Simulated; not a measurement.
The reference is SrZrO3 (space group I4/mcm, No. 140; a = 5.736 Å, c = 8.324 Å; a cell from a computed database). This tetragonal structure is a high-temperature phase, here relaxed without temperature and with its symmetry kept; at room temperature SrZrO3 is orthorhombic (Pnma).

Method: PBEsol (PAW; 420 eV plane waves; spin-orbit coupling left out).

For the base:

```
Property                       Value
-------------------  ---------------
Lattice parameter a          5.736 Å
Band gap                     3.71 eV
Gap character        indirect, X → Γ
c/a ratio                      1.451
```

Modification: cell and atoms relaxed at a pressure of 3 GPa.

What happens to the lattice parameter a?

The lattice parameter a drops by 0.0425 Å to 5.694 Å.

What happens to the band gap?

The band gap goes up by 0.06 eV (3.71 eV → 3.77 eV).

What does the calculation give for the gap character after the change?

The gap character becomes indirect, k = (0.125, 0.125, -0.125) in the run's primitive reciprocal basis → Γ (base: indirect, X → Γ). Band edges were read off an 8×8×8 k-mesh, so the valence-band maximum is located only to the mesh spacing; under pressure the valence band at Γ lies only about 0.007 eV below it.

What happens to the c/a ratio?

The c/a ratio goes up by 0.005 (1.451 → 1.456).

Load acts through the strain it causes; cell and atoms are relaxed under it. Whether these cells are dynamically stable was not tested.
